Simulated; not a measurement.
Unnamed-code run on PtAu (R-3m, 2 atoms in the cell): self-consistent single point.

Method of the run: LDA (PW92) with spin-orbit coupling, PAW files made with PBE (plane waves; the unnamed code).

```yaml
crystal:
  lattice:
    - [1.40965, 0.81386, 4.75341]
    - [-1.40965, 0.81386, 4.75341]
    - [0.00000, -1.62772, 4.75341]
  atoms:
    - { symbol: Pt, position: [0.50000, 0.50000, 0.50000] }
    - { symbol: Au, position: [0.00000, 0.00000, 0.00000] }
```

Reference input (self-consistent single point, DFT, LDA (PW92), plane waves, PAW files made with PBE): basis.ecutwfc = 30.9 Ry; kpoints.mp_grid.grid = 11 11 11; hamiltonian.xc = lda; hamiltonian.pseudopotentials = {kind: paw} (the program's default PAW files); scf.occupations.method = fermi_dirac; scf.occupations.width = 0.0037 Ry. This run's input differs from it in these lines:

Unnamed-code input:
```diff
@@ -14,3 +14,6 @@
   xc: lda
-  pseudopotentials: { paw: { folder: ./paw }, kind: paw }
+  pseudopotentials: { paw: { folder: ./paw }, kind: paw_fr }
+magnetization:
+  noncollinear: true
+  spin_orbit: true
 scf:
```

Log, with long lists cut:

```
SCF iter   1: F=—  HF=-25184.398830 eV  |F-HF|=—  |Δ(HF+E_count)|=         —  Δρ=1.53e-1  dr2=1.64e1  dr2_m=0.00e0 (ungated)  ethr=3.10e-3  |M|=0.00e0 ∫|m|=0.00e0 μB  |m|>n=0.0e0 m-floor=0.0e0 τ_xc=0.0e0  β_m=0.30  ⟨swp⟩=7.4  Hψ=15034  notcnv=0  defer=34
all-band conjugate gradients solve this SCF's bands
preconditioner: auto → Kerker (q_TF=auto, 2.785 Å⁻¹)
spin=Noncollinear: Kerker preconditioning applied to the charge; magnetization (m_x, m_y, m_z) channels mix plain (no charge-response kernel on spin).
   [... lines left out ...]
SCF iter   8: F=—  HF=-25182.003169 eV  |F-HF|=—  |Δ(HF+E_count)|=   1.07e-5  Δρ=4.32e-5  dr2=8.12e-7  dr2_m=0.00e0 (ungated)  ethr=1.67e-7  |M|=0.00e0 ∫|m|=0.00e0 μB  |m|>n=0.0e0 m-floor=0.0e0 τ_xc=0.0e0  β_m=0.98  ⟨swp⟩=1.4  Hψ=3513  notcnv=0  defer=408
SCF iter   9: F=-25182.003168 eV  HF=-25182.003168 eV  |F-HF|=1.26e-8  |Δ(HF+E_count)|=   1.21e-7  Δρ=5.77e-6  dr2=1.68e-8  dr2_m=0.00e0 (ungated)  ethr=2.70e-10  |M|=0.00e0 ∫|m|=0.00e0 μB  |m|>n=0.0e0 m-floor=0.0e0 τ_xc=0.0e0  ⟨swp⟩=10.9  Hψ=14962  notcnv=0
SCF 1 converged in 9 iterations: F = -25182.003168 eV  dr2 = 1.68e-8
Magnetization: |M| = 0.0000 μB,  M = (+0.0000, +0.0000, +0.0000) μB
Absolute magnetization: 0.0000 μB (∫|m|)
  site 0: m = (+0.0000, +0.0000, +0.0000) μB, |m| = 0.0000 μB  (R = 1.16 Å)
  site 1: m = (+0.0000, +0.0000, +0.0000) μB, |m| = 0.0000 μB  (R = 1.16 Å)
Free energy (F): -25182.003168 eV
Internal energy: -25181.990556 eV  (E = F + TS)
E sigma→0 (E₀):  -25181.996862 eV
Entropy (-TS):   -0.012613 eV (-6.306 meV/atom)
Fermi energy:    20.772167 eV
--- Forces (eV/Å), atoms counted from 1 ---
  atom   1  Pt    -0.00000000     0.00000000     0.00000000
  atom   2  Au    -0.00000000     0.00000000     0.00000000
--- Stress (GPa, compression-positive) ---
      -10.195747       0.000000       0.000000
        0.000000     -10.195747       0.000000
       -0.000000       0.000000     -12.230657
  P = ⅓ Tr σ = -10.8741 GPa (-108.741 kbar)
  The stress holds the Pulay correction. Without it, at fixed plane waves, as pw.x and ABINIT print it: P = -11.1460 GPa
```

The run converged in 9 iterations. Against the reference run the pressure goes from -10.33 to -10.87 GPa.

The starting cell comes from a database of computed structures (which also holds hypothetical and non-ambient phases and stackings), without a prior relaxation at this level. With a pressure of about -11 GPa the cell is away from its equilibrium volume at this level. The unnamed code's pressure includes its estimate of the finite-basis (Pulay) stress.
